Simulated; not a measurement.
Worked example: self-consistent single point of Cs2KMoF6 (Fm-3m, 10 atoms in the cell) in the unnamed code.

Level of theory: r2SCAN+U, default PAW files made with PBE (plane waves; the unnamed code).

```yaml
crystal:
  lattice:
    - [0.00000, 4.70737, 4.70737]
    - [4.70737, 0.00000, 4.70737]
    - [4.70737, 4.70737, 0.00000]
  atoms:
    - { symbol: K, position: [0.50000, 0.50000, 0.50000] }
    - { symbol: Cs, position: [0.75000, 0.75000, 0.75000] }
    - { symbol: Cs, position: [0.25000, 0.25000, 0.25000] }
    - { symbol: Mo, position: [0.00000, 0.00000, 0.00000], spin: 2.0 }
    - { symbol: F, position: [0.77614, 0.22386, 0.77614] }
    - { symbol: F, position: [0.22386, 0.77614, 0.22386] }
    - { symbol: F, position: [0.77614, 0.22386, 0.22386] }
    - { symbol: F, position: [0.22386, 0.77614, 0.77614] }
    - { symbol: F, position: [0.77614, 0.77614, 0.22386] }
    - { symbol: F, position: [0.22386, 0.22386, 0.77614] }
```
(The spins are starting values, not results.)

Reference input (self-consistent single point, DFT, r2SCAN+U, plane waves, default PAW files made with PBE): basis.ecutwfc = 36.7 Ry; kpoints.mp_grid.grid = 3 3 3; hamiltonian.xc = r2scan; hamiltonian.pseudopotentials = {kind: paw} (the program's default PAW files); hamiltonian.hubbard.sites = [{species: Mo, l: d, u_eff: 4.38}] eV; magnetization.spin_polarized = true; scf.occupations.method = fermi_dirac; scf.occupations.width = 0.0015 Ry. This run's input differs from it in these lines:

```diff
@@ -27,3 +27,3 @@
     sites:
-      - { species: Mo, l: d, u_eff: 4.38 }
+      - { species: Mo, l: d, u_eff: 1.0 }
 magnetization:
```

The program printed (abridged):

```
SCF iter   1: F=—  HF=-22757.677501 eV  |F-HF|=—  |Δ(HF+E_count)|=         —  Δρ=5.84e-2 (↑5.82e-2 ↓5.84e-2)  dr2=2.45e1  dr2_τ=1.53e-1  dr2_m=5.18e-1  M=3.000 μB ∫|m|=3.100 μB  β_m=1.00  ethr=3.10e-3  ⟨swp⟩=10.2  Hψ=1957  notcnv=0
all-band conjugate gradients solve this SCF's bands
preconditioner: auto → Resta (q_TF=auto, 2.340 Å⁻¹)
spin=Collinear: Resta preconditioning applied to the charge; magnetization (m = ρ↑ − ρ↓) channel mixes plain (no charge-response kernel on spin).
   [... lines left out ...]
SCF iter  14: F=—  HF=-22751.908826 eV  |F-HF|=—  |Δ(HF+E_count)|=   1.11e-7  Δρ=2.78e-6 (↑2.78e-6 ↓2.74e-6)  dr2=1.20e-7  dr2_τ=7.64e-10  dr2_m=1.91e-10  M=3.000 μB ∫|m|=3.096 μB  β_m=1.20  ethr=6.14e-10  ⟨swp⟩=2.0  Hψ=670  notcnv=0  defer=30  κ⁻¹=1.5e-6(r=8)…
SCF iter  15: F=-22751.908826 eV  HF=-22751.908826 eV  |F-HF|=1.51e-9  |Δ(HF+E_count)|=   1.32e-8  Δρ=1.44e-6 (↑1.42e-6 ↓1.44e-6)  dr2=3.16e-8  dr2_τ=4.39e-10  dr2_m=5.61e-10  M=3.000 μB ∫|m|=3.096 μB  ethr=1.20e-10  ⟨swp⟩=12.5  Hψ=1897  notcnv=0
SCF 1 converged in 15 iterations: F = -22751.908826 eV  dr2 = 3.16e-8
Stability not checked (another_mixer)
Magnetization: 3.0000 μB (43.0000 up, 40.0000 down)
Absolute magnetization: 3.1035 μB (∫|ρ↑−ρ↓|, with the PAW one-centre terms)
Spin contamination: 0.0073 ħ² per cell (⟨S²⟩ above its minimum at these occupations)
Per-site moments (μB) at R_I (Å): [(-0.00045409414625304737, 1.0724107111575), (-0.0004526419031731279, 1.3767992141678442), (-0.00045264190317321064, 1.376799214167844), (1.7959869850440322, 0.8693773513424998), (0.03382304059857593, [...]
Free energy (F): -22751.908826 eV
Internal energy: -22751.908826 eV  (E = F + TS)
E sigma→0 (E₀):  -22751.908826 eV
   [... lines left out ...]
Fermi energy:    6.835487 eV
   [... lines left out ...]
--- Stress (GPa, compression-positive) ---
       -3.303481       0.000000       0.000000
       -0.000000      -3.303481      -0.000000
       -0.000000      -0.000000      -3.303481
  P = ⅓ Tr σ = -3.3035 GPa (-33.035 kbar)
  The stress holds the Pulay correction. Without it, at fixed plane waves, as pw.x and ABINIT print it: P = -3.3697 GPa
Occupation matrices written to occupation_matrices
```

The run converged in 15 iterations. 

The starting cell comes from a database of computed structures (which also holds hypothetical and non-ambient phases and stackings), without a prior relaxation at this level. With one magnetic atom in the cell only a parallel order is possible. With U or open f shells several self-consistent states can exist. With a pressure of about -3 GPa the cell is away from its equilibrium volume at this level. The unnamed code's pressure includes its estimate of the finite-basis (Pulay) stress. The cutoff lies below the one recommended for these files.

These are the values that this program gave, and no reference: magnets with a U can end in a higher state.

Cost on one core of a shared machine: roughly 30 s.

Keys are those of the unnamed code.
